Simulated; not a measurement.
BAs (zinc blende, F-43m): quasi-harmonic values at 300 K, zero-point motion included, from the program (plane waves, PAW) with several functionals, beside measured values. Phonon and k meshes: LDA 6×6×6 / 12×12×12; PBEsol 6×6×6 / 12×12×12; PBE 6×6×6 / 12×12×12; r2SCAN 4×4×4 / 12×12×12. Dynamical quadrupoles are not included in the interpolation of the phonons between the solved wave vectors. Misses against the measured value stand in brackets.

```
quantity                           LDA          PBEsol             PBE          r2SCAN  measured
----------------------  --------------  --------------  --------------  --------------  --------
lattice constant a (Å)  4.747 (-0.6 %)  4.783 (+0.1 %)  4.825 (+1.0 %)  4.799 (+0.5 %)     4.777
```

Static volumes: LDA 13.25, PBEsol 13.55, r2SCAN 13.69, PBE 13.90 Å³/atom. The lattice constant a rises with the volume in this order; PBEsol lies closest to the measured value, and PBE is high by 1.0 %.

These misses hold whatever the vibrational approximation and the meshes add; that part was not separated from the functional's. The r2SCAN phonons come from finite displacements on a mesh that can be coarser than the others'.

Measured values: M J Lucero, T M Henderson, G E Scuseria, Journal of Physics Condensed Matter (2012), arXiv:1111.4515.

The PAW data sets were generated under PBE and serve the other functionals too.

The program is a quantum-chemistry and plane-wave code.
